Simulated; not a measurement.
**Amorphous Hf18O36Cu2**

Preparation: random packing, a CHGNet melt and quench, and a DFT relaxation. O atoms were pushed apart under 1.9 Å during the dynamics, to hinder bonds among them. The hot cell started wider than the set density and was brought back towards it in steps. It is the lowest in DFT energy of 2 quenches. It is a model cell: composition and starting density were chosen by hand, and all elements were melted together. No dispersion term was used.

Methods: PBE, scalar-relativistic without spin-orbit coupling; r2SCAN, scalar-relativistic without spin-orbit coupling; HSE06, scalar-relativistic without spin-orbit coupling. Geometry, pressure, stress and energy are those of the PBE run. Its sampling: a 2×2×2 Γ-centred mesh; Fermi-Dirac width 0.02 eV; no spin polarisation. Other functionals are single points at the zone centre (r2SCAN at 500 eV; exact exchange cut at the cell's faces), also without spin polarisation.

- Number of atoms in the cell = 56
- Density (volume relaxed, without dispersion) = 9.16 g/cm³
- Volume per atom = 12.68 Å³
- Pressure on a 2×2×2 Γ-centred mesh = -0.03 GPa
- Largest force and stress component on that mesh (the relaxation ran on the zone centre alone) = 0.15 eV/Å and 3.1 GPa
- Energy relative to HfO2 (P2_1/c) + fcc Cu (lowest mix at this level among the phases computed, not always the ambient ones) = 24.0 kJ/mol of atoms
- Gap on a 2×2×2 Γ-centred mesh (PBE) = 1.88 eV
- Gap at the zone centre (PBE) = 2.17 eV
- Gap at the zone centre (r2SCAN) = 2.39 eV
- Gap at the zone centre (HSE06) = 3.08 eV

Cut-offs for bonds: Hf-Hf 3.34 Å, Hf-O 2.56 Å, Hf-Cu 3.12 Å, O-O 1.58 Å, O-Cu 2.38 Å, Cu-Cu 2.90 Å. Two cations that share two anions don't count as bonded, nor two that share one unless they lie closer than Hf-Hf 3.25 Å, Hf-Cu 3.04 Å, Cu-Cu 2.82 Å.

```json
{
  "Mean coordination of Hf by anions": "6.00 (4 with 5, 10 with 6, 4 with 7); 6 close contacts or bonds to cations besides",
  "Mean coordination of O": "3.08 (1 with 2, 31 with 3, 4 with 4)",
  "Mean coordination of Cu by anions": "1.50 (1 with 1, 1 with 2); 8 close contacts or bonds to cations besides",
  "Mean Hf-O bond": "2.136 Å (spread 0.111 Å, 108 counted)",
  "Mean Hf-Cu close contact": "2.868 Å (spread 0.084 Å, 6 counted)"
}
```

Its density started from a set value of 9.02 g/cm³. The simulated quench (nominally 300 K/ps over its main leg) is rapid and tends to freeze in more defects than a deposited or slowly cooled glass has. One small periodic cell is one sample of the glass; other quenches scatter about these values. The volume was free in the relaxation, at fixed shape. Stress components on the final sampling reach 3.1 GPa. On a 2×2×2 Γ-centred mesh force components of up to 0.15 eV/Å stay, since the relaxation ran on the zone centre alone.
